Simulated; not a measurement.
Base system: HgS (space group P3_221, No. 154; a = 4.4667 Å, c = 9.7591 Å; made of chains). Axes: x lies along a and z along c of the hexagonal cell.

Method: PBE/PAW, no spin-orbit coupling, earlier PAW set.

Before the change:

The smallest direct gap is 1.87 eV. The electron mass comes out as 0.43 mₑ along c, 1.2 mₑ across (at Γ) and the band gap is 1.83 eV.

Perturbation: uniaxial strain ε_xx = −4.31 %, all other strain components held at zero, atoms relaxed at fixed cell.

Problem. How does this affect the smallest direct gap, electron mass, band gap, largest internal atomic displacement and energy relative to the base?

Solution. The smallest direct gap drops by 0.15 eV (1.87 eV → 1.72 eV); the electron mass changes from 0.43 mₑ along c, 1.2 mₑ across (at Γ) to 0.42 mₑ along z, 1.2 mₑ across (at Γ); the band gap falls by 0.16 eV to 1.67 eV; the largest internal atomic displacement comes out as 0.083 Å; the energy increases by 2.6 meV/atom.

Spin-orbit coupling, missing from the scalar runs, can matter with Hg. Masses are band curvatures over ±0.01 Å⁻¹ around the edge. Whether these cells are dynamically stable was not tested. No dispersion term is included, though the crystal is made of layers, chains or molecules, so its spacings can come out too wide.
